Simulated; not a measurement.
Take TiO2 in the anatase structure (space group I4_1/amd, No. 141) as the base.

```
TiO2
1.0
   -1.88489     1.88489     4.77584
    1.88489    -1.88489     4.77584
    1.88489     1.88489    -4.77584
Ti O
2 4
Cartesian
  0.00000   1.88489   2.38792
  0.00000   0.00000   0.00000
  0.00000   1.88489   0.40568
  0.00000   0.00000   7.56943
  0.00000   0.00000   1.98224
  0.00000   1.88489   4.37016
```

Cartesian axes are those of the cell as printed.

All numbers come from PBEsol (PAW; 420 eV plane waves; scalar-relativistic without spin-orbit coupling).

For the base:

* **Gap character**: indirect, Γ–X (87 % along) → Γ
* **Band gap**: 2.11 eV

Modification: compressive biaxial strain of 1.20 % in the plane normal to [001], as in epitaxy on a mismatched substrate; the out-of-plane cell vector and the atoms relax.

### Question
How does this affect the out-of-plane strain?

### Answer
The out-of-plane strain comes out as +1.95 %.

### Question
How does this affect the gap character?

### Answer
It hardly changes: the gap stays indirect, with the valence-band maximum still on the line Γ–X, near X, and the conduction-band minimum at Γ.

### Question
What happens to the band gap?

### Answer
The band gap increases by 0.13 eV to 2.24 eV.

Semilocal Kohn–Sham gaps tend to fall short of experiment. Whether these cells are dynamically stable was not tested. The final runs are not spin-polarised.
